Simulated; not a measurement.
DFT, PBE, plane waves, the program's default PAW files: fcc Cu, atoms displaced, 4 atoms. Basis and mesh were picked for this test and aren't claimed converged.

- cell = 3.62, 3.62, 3.62 Å; 90, 90, 90°
- distance to the nearest atom = 2.51 to 2.53 Å
- task = single point
- k mesh = 10×10×10
- hamiltonian.xc = pbe
- kind of files = paw
- scf.occupations.method = fermi_dirac
- scf.occupations.width = 0.1 eV
- scf.eigensolver.full_accuracy = true
- output.forces = true
- memory maximum (--max-ram) = 200GiB
- accuracy = medium (default)
- basis.precision = auto (default)
- basis.xc_grid = 2 (default)
- scf.eigensolver.kind = auto (default)
- scf.mixing.algorithm = auto (default)
- scf.mixing.preconditioner = auto (default)
- scf.convergence.dr2_threshold = 1e-07 (default)
- scf.lower_state_search = light (default)
- k-points after symmetry = 504
- bands at the start = 43
- electrons = 76
- plane waves at Γ = 925
- cutoff (eV) = 420
- FFT grid = 25×25×25
- symmetry operations = 1

Hardware: Arm Neoverse V2, 96 cores on 1 socket, no SMT, 1 L3 cache group.

Run on 64 threads, it takes 2.6 s from launch to exit:

```bash
OMP_NUM_THREADS=64 DFT_TIMINGS=1 dft run --backend cpu --threads 64 --max-ram 200GiB --events-out run.ndjson --runs-dir run.runs --progress --plain run.yaml
```

From its output:

```
precision: basis.precision auto
Crystal: 4 atoms, lattice volume = 47.242 Å³
Basis set: ecut = 420 eV, 925 PW (Γ), exchange–correlation on 50×50×50 points (8 copies of the dense FFT grid, shifted against one another)
Bands: 43, of which v1, the nominal top of the filled ones, is band 38 counted from 1 (37 counted from 0)
Symmetry: 1 space group operations
k-points: 504 of 1000 (time reversal used)
Initial density: superposition of atomic densities (neutral atoms: chi_scale 0, normalization atom), corrected by the library's trained network
Initial wavefunctions: pseudopotential atomic-orbital guess
Eigensolver: davidson (64 slots)
Real-arithmetic eigensolve: used at k-points that are their own negatives
Memory: 3.57 GiB modelled of 181.82 GiB budget (scf loop, 2 %)
Memory: 2.40 GiB modelled of 181.82 GiB budget (cold-start seed, 1 %)
Memory: 2.66 GiB modelled of 181.82 GiB budget (energy derivatives, 1 %)
all-band conjugate gradients solve this SCF's bands
preconditioner: auto → Kerker
...
── phase timings ───────────────────────
phase                  total
diag                  1.941s
density               0.224s
complement_search     0.051s
forces                0.029s
potential             0.015s
mixing                0.012s
fermi                 0.011s
energy                0.004s
xc_out                0.002s
paw_out               0.001s
energy_assemble       0.001s
hubbard               0.000s
efg                   0.000s
work_function         0.000s
charged_cell          0.000s
Σ                     2.290s
```

Wall times, medians of two to five repeats, each run alone on the node (launch to exit). Unless noted, each process is bound to its own block of adjacent cores. The times hold for this build (release build for Arm (Neoverse V2), one process with threads). Scratch files lie in a memory file system.

Question: What holds this run back, and which change relieves it on the same cores with the result kept within 1.0 meV/atom in energy, 10 meV/Å in forces (largest component)?

Answer: The largest part is band solves (diag), 74 % of the time from launch to exit. The iterations made 513264 applications of H to a band, on 504 k-points in 64 slots. One change that relieves it (others may too): going from scf.eigensolver.full_accuracy = true, scf.eigensolver.real_solve = not set to scf.eigensolver.full_accuracy = false (default), scf.eigensolver.real_solve = false, one of the fastest of the measured ones that keep the result: 2.6 s to 1.8 s (1.4× as fast). The gain comes from scf.eigensolver.full_accuracy: with scf.eigensolver.real_solve left unset, the run also takes 1.8 s. The largest move is in band solves (diag): 1.9 s to 1.1 s. The band solves carry the change: the iterations make 513264 against 284849 applications of H to a band, at 0.0038 against 0.004 ms of diag time each. Applications of H to a band go from 517377 to 288895. These two results differ by: energy under 0.001 meV/atom, forces (largest component) 0.0051 meV/Å. Others tried: scf.eigensolver.real_solve = not set, scf.eigensolver.full_accuracy = false (default) (1.8 s); scf.eigensolver.real_solve = not set, scf.eigensolver.full_accuracy = false (default), scf.eigensolver.kind = davidson (2.9 s); scf.eigensolver.real_solve = not set, scf.eigensolver.full_accuracy = false (default), scf.eigensolver.kind = davidson, scf.eigensolver.max_subspace_factor = 6 (3.0 s); scf.eigensolver.real_solve = not set, scf.eigensolver.full_accuracy = false (default), scf.eigensolver.kind = davidson, scf.eigensolver.mixed_precision = true (3.0 s); scf.eigensolver.real_solve = not set, scf.eigensolver.full_accuracy = false (default), scf.eigensolver.mixed_precision = true (3.0 s); scf.eigensolver.real_solve = not set, scf.eigensolver.full_accuracy = false (default), scf.eigensolver.kind = davidson, scf.eigensolver.cushion = true (3.3 s); scf.eigensolver.real_solve = not set, scf.eigensolver.full_accuracy = false (default), scf.eigensolver.kind = davidson, scf.eigensolver.max_subspace_factor = 2 (3.7 s); scf.eigensolver.real_solve = not set, scf.eigensolver.full_accuracy = false (default), scf.eigensolver.kind = dense (46 s).

Keys are those of the program.
